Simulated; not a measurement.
The parent structure is ZrSiO₄ (space group I4_1/amd, No. 141).

```
CELL_PARAMETERS angstrom
     -3.31189     3.31189     2.99432
      3.31189    -3.31189     2.99432
      3.31189     3.31189    -2.99432
ATOMIC_POSITIONS crystal
  O  0.13688 0.32090 0.81597
  O  0.61312 0.92910 0.68403
  O  0.24507 0.92910 0.31597
  O  0.50493 0.32090 0.18403
  O  0.67910 0.86312 0.18403
  O  0.07090 0.75493 0.68403
  O  0.07090 0.38688 0.31597
  O  0.67910 0.49507 0.81597
  Si 0.50000 0.50000 0.00000
  Si 0.25000 0.75000 0.50000
  Zr 0.75000 0.25000 0.50000
  Zr 0.00000 0.00000 0.00000
```

Computed with an electronic-structure code, r2SCAN, PAW, cutoff 500 eV, no spin-orbit coupling.

One change was made to it. Results:

| quantity | base | after |
|---|---|---|
| c/a ratio | 0.904 | 0.915 |
| density | 4.63 g/cm³ | 5.15 g/cm³ |

**Question.** Which of these changes matches the shifts?
(A) pressure 15 GPa
(B) pressure −1 GPa
(C) pressure 30 GPa

**Answer.** C, pressure 30 GPa. For comparison, the density in the other runs: pressure 15 GPa gives 4.91 g/cm³; pressure −1 GPa gives 4.61 g/cm³.

Load acts through the strain it causes; cell and atoms are relaxed under it. Stability against distortions was not tested. No other phases were tried under pressure.
